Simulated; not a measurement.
**P4/mmm SrVHO2 (the oxyhydride SrVO₂H), magnetic orders**

The reference is SrVHO₂ (space group P4/mmm, No. 123; a = 3.936 Å, c = 3.719 Å; ferromagnetic; a known phase, its starting cell built by geometry).

Each order is relaxed in cell and atoms; arrows give the starting signs on the magnetic atoms.

Calculations: PBE, PAW, 420 eV (no spin-orbit coupling).

Notes on the quantities. energy relative to the base: σ→0; to 0.01 eV only: unlike meshes or grids.

```csv
variant,energy relative to the base,largest site moment,volume per atom
base,0.00 eV/atom,1.28 μB,11.52 Å³
"↑↓ start, q = (1/2, 1/2, 1/2), 10 atoms",-0.02 eV/atom,1.04 μB,11.38 Å³
"↑↓ start, q = (0, 1/2, 1/2), 10 atoms",-0.02 eV/atom,1.18 μB,11.41 Å³
non-magnetic,+0.01 eV/atom,–,11.20 Å³
"↑↓ start, q = (1/2, 1/2, 0), 10 atoms",-0.02 eV/atom,1.01 μB,11.37 Å³
"↑↓ start, q = (0, 0, 1/2), 10 atoms",0.00 eV/atom,1.29 μB,11.50 Å³
"↑↓ start, q = (0, 1/2, 0), 10 atoms",-0.02 eV/atom,1.17 μB,11.43 Å³
```

The magnetic state is the one reached from the starting moments; the real material's order can differ, and small cells can't hold many antiferromagnetic ones. Stability against distortions was not tested. No Hubbard U is applied, and correlation can decide whether such a compound is a metal. Spin-polarised in the final run: ↑↓ start, q = (1/2, 1/2, 1/2), 10 atoms, base, ↑↓ start, q = (0, 1/2, 1/2), 10 atoms, ↑↓ start, q = (1/2, 1/2, 0), 10 atoms, ↑↓ start, q = (0, 0, 1/2), 10 atoms and ↑↓ start, q = (0, 1/2, 0), 10 atoms; the other runs are not.
